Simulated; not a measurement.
# Point defects in WC

Consider a 28-atom supercell of WC (space group P-6m2, No. 187; a = 2.898 Å, c = 2.828 Å) at its relaxed geometry.

One neutral defect a cell, atoms relaxed at fixed cell.

Method: PBEsol, PAW, cutoff 420 eV, scalar-relativistic without spin-orbit coupling.

| variant | largest displacement of a host atom from its site in the perfect cell | pressure |
|---|---|---|
| perfect supercell | – | 0.0 GPa |
| W on a C site (antisite) | 0.30 Å | 23.7 GPa |
| Li interstitial (started 1.82 Å from the nearest host atom) | 0.07 Å | 8.0 GPa |
| Mo on a W site, symmetric start | 0.00 Å | -0.4 GPa |

In so small a cell the defect repeats every few ångströms: this is an ordered compound, not a dilute defect. Defects with a symmetric start kept the site's symmetry and may sit on a saddle; the others started slightly shaken. All final runs are without spin polarisation.
